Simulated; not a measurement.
Gaps and masses across 8 crystals of space group F-43m

All by the program with r2SCAN with spin-orbit coupling, rigid bands; geometry: cell and atoms relaxed with PBEsol.

```
Crystal  volume per atom (Å³)  band gap  electron conductivity mass  hole conductivity mass  E_g(mₑ/m* − 1)
-------  --------------------  --------  --------------------------  ----------------------  --------------
GaAs                     22.6   0.89 eV                    0.059 mₑ                 0.40 mₑ         14.2 eV
CdTe                     34.2   1.01 eV                    0.099 mₑ                 0.54 mₑ          9.2 eV
InP                      25.4   1.09 eV                    0.089 mₑ                 0.56 mₑ         11.1 eV
BAs                      13.5   1.30 eV                     0.30 mₑ                 0.32 mₑ               -
BP                       11.5   1.38 eV                     0.32 mₑ                 0.40 mₑ               -
GaP                      20.1   1.81 eV                     0.34 mₑ                 0.48 mₑ               -
ZnSe                     22.3   1.82 eV                    0.135 mₑ                 0.67 mₑ         11.6 eV
ZnS                      19.2   2.77 eV                     0.21 mₑ                 0.85 mₑ         10.6 eV
```

The last column is given only where the electrons sit in one nearly round valley (density-of-states mass close to the conductivity mass).

Question: Does the electron mass follow the gap, and the gap the size of the cell?

Answer: The mass follows the gap loosely (rank correlation 0.62), and the gap follows the volume per atom loosely and inversely (-0.55). Rows with one valley and with several are mixed here. Lightest electrons: GaAs (F-43m); heaviest: GaP (F-43m).

Question: Two-band k·p theory gives mₑ/m* = 1 + E_P/E_g for a minimum at Γ. Does one E_P serve the rows of the last column?

Answer: The column has a median of 11.1 eV and runs from 9.2 to 14.2 eV. So one E_P describes the set fairly well. The rule holds for a direct gap between s-like and p-like states; remote bands and masses at 300 K (above the band-edge mass in narrow gaps) make the implied E_P low.

Masses are for dilute carriers at 300 K, harmonic means over directions unless an axis is named.
